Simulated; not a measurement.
Defect: Li vacancy in LiTaO3 (R3c), charge state -1. Level of theory: PBE, PAW (plane waves to 420 eV).

Settings: 120 host sites, the relaxed PBE lattice, the Γ point alone, smearing 0.01 eV, spin-restricted, no image-charge correction. No zero-point or tunnelling terms. Spin-orbit coupling is left out. The charge state is imposed; whether it is stable for some Fermi level was not computed. Forms of the defect that were not tried may lie lower.

Barriers: single points on a 2×2×2 k-point mesh shifted by half a step along c at the bands' geometries.

Relaxed starting cell (atoms counted from 1):

```xyz
119
Lattice="10.3826 0.0000 0.0000 -5.1913 8.9916 0.0000 0.0000 0.0000 13.9217" Properties=species:S:1:pos:R:3 pbc="T T T"
Li    -2.6197     4.4882     3.9400
Li     5.1959     0.0247     3.9389
Li     2.6118     4.4767     3.9400
Li     2.5962     1.5134     1.6369
Li    -0.0019     5.9939     1.6255
Li     7.7735     1.4906     1.6391
Li     5.2029     5.9871     1.6377
Ta     2.5496     1.4600     4.6520
Ta    -0.0016     5.9937     4.6392
Ta     7.8404     1.4780     4.6533
Ta     5.1805     6.0500     4.6529
Ta     0.0095     2.9890     2.3333
Ta    -2.6098     7.4867     2.3329
Ta     5.1902     2.9966     2.3563
Ta     2.5956     7.5059     2.3338
O      1.0936     1.7497     3.2540
O     -1.5702     6.1655     3.2651
O      6.2031     1.6891     3.2895
O      3.6081     6.1844     3.2842
O      3.5509     2.7735     3.2887
O      0.9316     7.2671     3.2655
O      8.7414     2.7731     3.2841
O      6.1574     7.1676     3.2531
O      3.2208     0.0330     3.2834
O      0.6347     4.5497     3.2648
O      8.3183     0.0733     3.2537
O      5.8167     4.5274     3.2898
O     -0.6366     1.5456     0.9558
O     -3.2239     6.0420     0.9303
O      4.5527     1.5393     0.9499
O      1.9546     6.0400     0.9472
O      1.5688     3.1784     0.9310
O     -1.0191     7.6645     0.9468
O      6.7713     3.1730     0.9505
O      4.1690     7.6682     0.9558
O     -0.9387     4.2771     0.9460
O     -3.5360     8.7683     0.9553
O      4.2472     4.2779     0.9498
O      1.6521     8.7610     0.9306
Li     2.5899     1.4910     8.5673
Li    -0.0016     5.9930     8.5577
Li     7.7929     1.4975     8.5640
Li     5.1872     6.0010     8.5651
Li     0.0099     3.0158     6.2754
Li    -2.5843     7.4743     6.2775
Li     5.1902     2.9961     6.1595
Li     2.5721     7.4903     6.2760
Ta     0.0038     2.9912     9.2813
Ta    -2.6031     7.4901     9.2816
Ta     5.1897     2.9963     9.2834
Ta     2.5959     7.4985     9.2811
Ta    -0.0013    -0.0011     6.9470
Ta    -2.6093     4.4852     6.9542
Ta     5.1871     0.0149     6.9537
Ta     2.6087     4.4893     6.9539
O     -1.5815     3.1831     7.9202
O     -4.1771     7.6739     7.9348
O      3.6131     3.1697     7.9164
O      1.0236     7.6781     7.9036
O      0.9445     4.2641     7.9035
O     -1.6454     8.7674     7.9202
O      6.1284     4.2761     7.9162
O      3.5419     8.7707     7.9346
O      0.6325     1.5369     7.9349
O     -1.9718     6.0392     7.9038
O      5.8286     1.5447     7.9155
O      3.2230     6.0307     7.9197
O      1.9589     3.0257     5.6023
O     -0.6307     7.5348     5.5943
O      7.1556     3.0472     5.5808
O      4.5232     7.5097     5.6695
O      1.6157     0.1619     5.6697
O     -1.0219     4.6782     5.5936
O      6.7808     0.1831     5.6028
O      4.1631     4.6734     5.5802
O      4.2515     1.2684     5.5796
O      1.6480     5.7679     5.5938
O      9.4329     1.3183     5.6695
O      6.8318     5.7814     5.6027
Li     0.0101     3.0057    13.2212
Li    -2.5960     7.4781    13.2187
Li     5.1892     2.9961    13.2439
Li     2.5824     7.4994    13.2210
Li    -0.0010    -0.0013    10.8911
Li    -2.5886     4.4944    10.8944
Li     5.1862    -0.0073    10.8952
Li     2.5911     4.5020    10.8956
Ta    -0.0014    -0.0004    13.9448
Ta    -2.5917     4.4871    13.9312
Ta     5.1810    -0.0019    13.9314
Ta     2.5984     4.5037    13.9318
Ta     2.5941     1.5011    11.6101
Ta    -0.0012     5.9935    11.5981
Ta     7.7829     1.4962    11.6095
Ta     5.1924     5.9923    11.6098
O      3.6132     0.1743    12.5487
O      1.0236     4.6758    12.5413
O      8.8068     0.1816    12.5589
O      6.2061     4.6701    12.5533
O      0.9434     1.2723    12.5586
O     -1.6548     5.7652    12.5406
O      6.1308     1.2796    12.5524
O      3.5340     5.7736    12.5486
O      3.2328     3.0400    12.5530
O      0.6283     7.5399    12.5409
O      8.4227     3.0420    12.5484
O      5.8192     7.5368    12.5580
O      1.9633     0.0434    10.2357
O     -0.6327     4.5407    10.2252
O      7.1482     0.0432    10.2404
O      4.5558     4.5385    10.2334
O      4.1714     1.6760    10.2329
O      1.5733     6.1728    10.2254
O      9.3612     1.6782    10.2360
O      6.7686     6.1687    10.2407
O      1.6538     2.7775    10.2405
O     -0.9433     7.2677    10.2254
O      6.8429     2.7745    10.2326
O      4.2464     7.2673    10.2351
```
Cell charge -1.

End state 1 differs by these moves (Å; atoms that move under 0.08 Å are left out):

```json
[
 {"atom": "3", "element": "Li", "Δx": "-0.02", "Δy": "0.02", "Δz": "-0.10"},
 {"atom": "6", "element": "Li", "Δx": "2.63", "Δy": "-1.49", "Δz": "2.32"},
 {"atom": "16", "element": "O", "Δx": "-0.09", "Δy": "-0.07", "Δz": "0.03"},
 {"atom": "23", "element": "O", "Δx": "-0.02", "Δy": "0.10", "Δz": "0.02"},
 {"atom": "26", "element": "O", "Δx": "0.14", "Δy": "-0.06", "Δz": "0.09"},
 {"atom": "28", "element": "O", "Δx": "0.10", "Δy": "0.03", "Δz": "-0.02"},
 {"atom": "34", "element": "O", "Δx": "-0.08", "Δy": "0.07", "Δz": "-0.02"},
 {"atom": "39", "element": "O", "Δx": "-0.03", "Δy": "-0.09", "Δz": "0.00"},
 {"atom": "46", "element": "Li", "Δx": "0.00", "Δy": "-0.01", "Δz": "0.08"},
 {"atom": "71", "element": "O", "Δx": "0.04", "Δy": "0.02", "Δz": "-0.07"},
 {"atom": "72", "element": "O", "Δx": "-0.05", "Δy": "0.02", "Δz": "-0.09"}
]
```

Task: Predict the forward and backward barriers to end state 1 from PBE, PAW.

Result: forward 1.12 eV, backward 1.12 eV; at the saddle point atom 6 has neighbours O at 1.75, O at 1.80, O at 2.14, O at 2.23 Å. The check of the saddle point's order was inconclusive.
